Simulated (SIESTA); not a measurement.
Troubleshooting SIESTA: a failed run on GeS2 (I-42d, 6 atoms in the cell). The aim is a self-consistent single point with DFT, GGA PBEsol, numerical atomic orbitals DZP, PseudoDojo PBEsol standard norm-conserving potentials (rewritten from UPF to PSML).

Cell that was meant: a = 5.9928 Å, b = 5.9928 Å, c = 5.9928 Å, α = 125.59°, β = 125.59°, γ = 80.57°.

Part of the input:

```
# files in the folder: S.psml Ge.psml (PseudoDojo PBEsol standard)
SystemName  ges2
SystemLabel ges2

NumberOfAtoms                7
NumberOfSpecies              2
%block ChemicalSpeciesLabel
  1 16 S
```

Output, abridged:

```
reinit: Reading from file input.fdf

reinit: System Name: ges2
reinit: System Label: ges2

coor:   Atomic-coordinates input format  =     Cartesian coordinates
coor:                                          (in units of alat)
coor: ERROR in AtomicCoordinatesAndAtomicSpecies block
coor: ERROR in AtomicCoordinatesAndAtomicSpecies block
Stopping Program from Node:    0
Stopping Program from Node:    0
```

From the messages shown, name the fault and mend the input.

The fault is an atom count that does not match the list of atoms; here the program stops on it instead of giving results. To fix it, make the count match the list. The program stopped before any SCF iteration.

An input that runs soundly differs in these lines (not the only fix; some lines may just follow from the change or write a value another way):
```diff
-SystemName  ges2
+SystemName  GeS2
-NumberOfAtoms                7
+NumberOfAtoms                6
```

With that input, the run converged in 10 iterations: free energy E − TS -6051.0795 eV; top of the valence band (on the code's own zero) -5.23 eV; gap on the k-point mesh 2.35 eV; pressure 3.79 GPa; largest force (vector length) 1.053 eV/Å (DFT, GGA PBEsol, numerical atomic orbitals DZP, PseudoDojo PBEsol standard norm-conserving potentials (rewritten from UPF to PSML)).

On the sound input: the starting cell comes from a database of published, mostly measured structures (it also holds non-ambient and calculated ones), without a prior relaxation at this level. Values carry the incompleteness of an atom-centred basis. With a pressure of about 4 GPa the cell is away from its equilibrium volume at this level. Forces in this geometry exceed 1 eV/Å.
